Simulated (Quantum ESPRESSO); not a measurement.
**Input and output of a self-consistent single point for Cl2 (Cmce, 4 atoms in the cell) (Quantum ESPRESSO)**

Method: PBE, SSSP 1.1.2 efficiency (PBE) pseudopotentials (plane waves; Quantum ESPRESSO).

Input as run:

```fortran
&control
    calculation = 'scf'
    prefix = 'Cl2'
    outdir = './tmp'
    pseudo_dir = './'
    tprnfor = .true.
    tstress = .true.
/
&system
    ibrav = 9
    celldm(1) = 12.217238133
    celldm(2) = 0.63031292401
    celldm(3) = 1.28705164542
    nat = 4
    ntyp = 1
    ecutwfc = 40
    ecutrho = 320
    occupations = 'smearing'
    smearing = 'fd'
    degauss = 0.0036749
/
&electrons
    conv_thr = 1.0d-9
/
ATOMIC_SPECIES
Cl    35.4500  cl_pbe_v1.4.uspp.F.UPF
ATOMIC_POSITIONS angstrom
Cl   -3.232542000   -1.570841023   -5.032062461
Cl   -3.232542000    1.570841023   -3.288834539
Cl   -3.232542000   -0.466671978   -0.871613961
Cl   -3.232542000    0.466671978   -7.449283039
K_POINTS automatic
9 9 4  0 0 0
```

Output (repeated stretches shortened):

```
     G-vector sticks info
     --------------------
     sticks:   dense  smooth     PW     G-vecs:    dense   smooth      PW
     Sum        1195     603    185                71571    25325    4403

     bravais-lattice index     =            9
     lattice parameter (alat)  =      12.2172  a.u.
     unit-cell volume          =     739.6756 (a.u.)^3
     number of atoms/cell      =            4
     number of atomic types    =            1
     number of electrons       =        28.00
     number of Kohn-Sham states=           18
     kinetic-energy cutoff     =      40.0000  Ry
     charge density cutoff     =     320.0000  Ry
     scf convergence threshold =      1.0E-09
     mixing beta               =       0.7000
     number of iterations used =            8  plain     mixing
     Exchange-correlation=  SLA  PW   PBX  PBC
                           (   1   4   3   4   0   0   0)

     crystal axes: (cart. coord. in units of alat)
               a(1) = (   0.500000   0.315156   0.000000 )
               a(2) = (  -0.500000   0.315156   0.000000 )
               a(3) = (   0.000000   0.000000   1.287052 )

     reciprocal axes: (cart. coord. in units 2 pi/alat)
               b(1) = (  1.000000  1.586514 -0.000000 )
               b(2) = ( -1.000000  1.586514  0.000000 )
               b(3) = (  0.000000 -0.000000  0.776970 )

     ./cl_pbe_v1.4.uspp.F.UPF
     Pseudo is Ultrasoft + core correction, Zval =  7.0
     Using radial grid of  909 points,  6 beta functions with:
     Q(r) pseudized with  8 coefficients,  rinner =    1.300   1.300   1.300
                                                       1.300   1.300

     atomic species   valence    mass     pseudopotential
     Cl                7.00    35.45000     Cl( 1.00)

      8 Sym. Ops., with inversion, found ( 4 have fractional translation)

   Cartesian axes

     site n.     atom                  positions (alat units)
         1        Cl     tau(   1) = (  -0.5000000  -0.2429730  -0.7783445  )
         2        Cl     tau(   2) = (  -0.5000000   0.2429730  -0.5087072  )
         3        Cl     tau(   3) = (  -0.5000000  -0.0721834  -0.1348187  )
         4        Cl     tau(   4) = (  -0.5000000   0.0721834  -1.1522330  )

     number of k points=    75  Fermi-Dirac smearing, width (Ry)=  0.0037
                       cart. coord. in units 2pi/alat
        k(    1) = (   0.0000000   0.0000000   0.0000000), wk =   0.0061728
        k(    2) = (   0.0000000   0.0000000   0.1942424), wk =   0.0123457
        k(    3) = (   0.0000000   0.0000000  -0.3884848), wk =   0.0061728
   [... 72 lines left out ...]

     Dense  grid:    71571 G-vectors     FFT dimensions: (  48,  48,  90)

     Smooth grid:    25325 G-vectors     FFT dimensions: (  30,  30,  64)

     Initial potential from superposition of free atoms

     starting charge      28.0000, renormalised to      28.0000

     negative rho (up, down):  6.048E-02 0.000E+00

     Self-consistent Calculation

     iteration #  1     ecut=    40.00 Ry     beta= 0.70
     Davidson diagonalization with overlap
     ethr =  1.00E-02,  avg # of iterations =  5.6

     Threshold (ethr) on eigenvalues was too large:
     Diagonalizing with lowered threshold

     Davidson diagonalization with overlap
     ethr =  3.60E-04,  avg # of iterations =  2.6

     negative rho (up, down):  6.014E-02 0.000E+00

     total energy              =    -133.14806323 Ry
     estimated scf accuracy    <       0.09577721 Ry

     iteration #  2     ecut=    40.00 Ry     beta= 0.70
     Davidson diagonalization with overlap
     ethr =  3.42E-04,  avg # of iterations =  2.0

     negative rho (up, down):  5.965E-02 0.000E+00

     total energy              =    -133.15538943 Ry
     estimated scf accuracy    <       0.00391105 Ry

     iteration #  3     ecut=    40.00 Ry     beta= 0.70
     Davidson diagonalization with overlap
     ethr =  1.40E-05,  avg # of iterations =  6.5

     negative rho (up, down):  5.948E-02 0.000E+00

     total energy              =    -133.15608091 Ry
     estimated scf accuracy    <       0.00047723 Ry

   [... 2 blocks of this kind left out ...]

     iteration #  6     ecut=    40.00 Ry     beta= 0.70
     Davidson diagonalization with overlap
     ethr =  3.82E-09,  avg # of iterations =  3.2

     negative rho (up, down):  5.932E-02 0.000E+00

     total energy              =    -133.15620114 Ry
     estimated scf accuracy    <       0.00000002 Ry

     iteration #  7     ecut=    40.00 Ry     beta= 0.70
     Davidson diagonalization with overlap
     ethr =  5.96E-11,  avg # of iterations =  3.4

     negative rho (up, down):  5.932E-02 0.000E+00

     End of self-consistent calculation

          k = 0.0000 0.0000 0.0000 (  3189 PWs)   bands (ev):

   -16.0075 -15.7556 -11.8099 -11.0035  -4.7847  -3.4448  -1.7051  -1.6059
    -1.4522  -1.3471   0.2682   0.7560   0.9898   1.1226   3.5047   4.5439
     7.8117   7.9862

          k = 0.0000 0.0000 0.1942 (  3164 PWs)   bands (ev):

   -15.9740 -15.7963 -11.6970 -11.1289  -4.6043  -3.6755  -1.6456  -1.5386
    -1.4375  -1.3633   0.2711   0.6398   1.0101   1.1039   3.6381   4.3584
     7.9732   8.1167

   [... 73 blocks of this kind left out ...]

     the Fermi energy is     2.3958 ev

!    total energy              =    -133.15620115 Ry
     estimated scf accuracy    <          6.0E-10 Ry
     smearing contrib. (-TS)   =      -0.00000000 Ry
     internal energy E=F+TS    =    -133.15620115 Ry

     The total energy is F=E-TS. E is the sum of the following terms:
     one-electron contribution =     -27.76292392 Ry
     hartree contribution      =      24.37045551 Ry
     xc contribution           =     -37.54504082 Ry
     ewald contribution        =     -92.21869193 Ry

     convergence has been achieved in   7 iterations

     negative rho (up, down):  5.932E-02 0.000E+00

     Forces acting on atoms (cartesian axes, Ry/au):

     atom    1 type  1   force =     0.00000000    0.01533123   -0.02920266
     atom    2 type  1   force =     0.00000000   -0.01533123    0.02920266
     atom    3 type  1   force =    -0.00000000   -0.01533123   -0.02920266
     atom    4 type  1   force =     0.00000000    0.01533123    0.02920266

     Total force =     0.065965     Total SCF correction =     0.000065

     negative rho (up, down):  5.932E-02 0.000E+00
          total   stress  (Ry/bohr**3)                   (kbar)     P=       27.25
   0.00009313  -0.00000000   0.00000000           13.70       -0.00        0.00
  -0.00000000   0.00015202   0.00000000           -0.00       22.36        0.00
   0.00000000   0.00000000   0.00031062            0.00        0.00       45.69

   JOB DONE.
```

The run converged in 7 iterations.

The starting cell comes from a database of computed structures (which also holds hypothetical and non-ambient phases and stackings), without a prior relaxation at this level. Its lattice was rescaled by a random factor within 2.5 % of one.

Cost on one core of a shared machine: roughly 40 s.
